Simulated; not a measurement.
BeS under a change: uniaxial stress, 8 GPa compression along z

Take BeS in the zinc blende structure (space group F-43m, No. 216; a = 4.869 Å) as the base. Axes: x, y, z lie along the cube axes.

Now apply this change: uniaxial stress, 8 GPa compression along z; all other stress components relax to zero.

All numbers come from Kohn–Sham DFT with the r2SCAN functional, run with PAW and 500 eV plane waves, without spin-orbit coupling. Settings: 12×12×12 k-points, 0.05 eV Fermi–Dirac smearing.

```json
[
 {"quantity": "volume per atom", "base": "14.42 Å³", "changed": "14.04 Å³", "shift": "-0.388 Å³"},
 {"quantity": "space group", "base": "F-43m (No. 216)", "changed": "I-4m2 (No. 119)", "shift": "–"},
 {"quantity": "shortest interatomic distance", "base": "2.108 Å", "changed": "2.093 Å", "shift": "-0.015 Å"},
 {"quantity": "energy relative to the base (free energy F)", "base": "0 meV/atom", "changed": "+26 meV/atom", "shift": "+26 meV/atom"},
 {"quantity": "band gap", "base": "3.59 eV", "changed": "2.79 eV", "shift": "-0.80 eV"},
 {"quantity": "gap character", "base": "–", "changed": "indirect, Γ → M", "shift": "–"},
 {"quantity": "smallest direct gap", "base": "6.22 eV", "changed": "5.92 eV", "shift": "-0.30 eV"},
 {"quantity": "electron mass", "base": "0.79 mₑ along k, 0.29 mₑ across (at X)", "changed": "0.67 mₑ along k, 0.31 mₑ across (at M)", "shift": "–"},
 {"quantity": "hole mass", "base": "–", "changed": "0.35 mₑ along z, 0.52 mₑ across (at Γ)", "shift": "–"},
 {"quantity": "valence-band top at Γ (three highest levels, from the VBM)", "base": "0.00, 0.00, 0.00 eV", "changed": "0.00, -0.44, -0.44 eV", "shift": "–"},
 {"quantity": "strain response (xx, yy, zz)", "base": "–", "changed": "(+2.22, +2.22, −6.88) %", "shift": "–"}
]
```

Masses are band curvatures over ±0.01 Å⁻¹ around the edge. Along k means along the line from Γ to the band edge. Stability under load was not tested beyond the relaxation. Labels are those of the standard path for the cell's own space group.
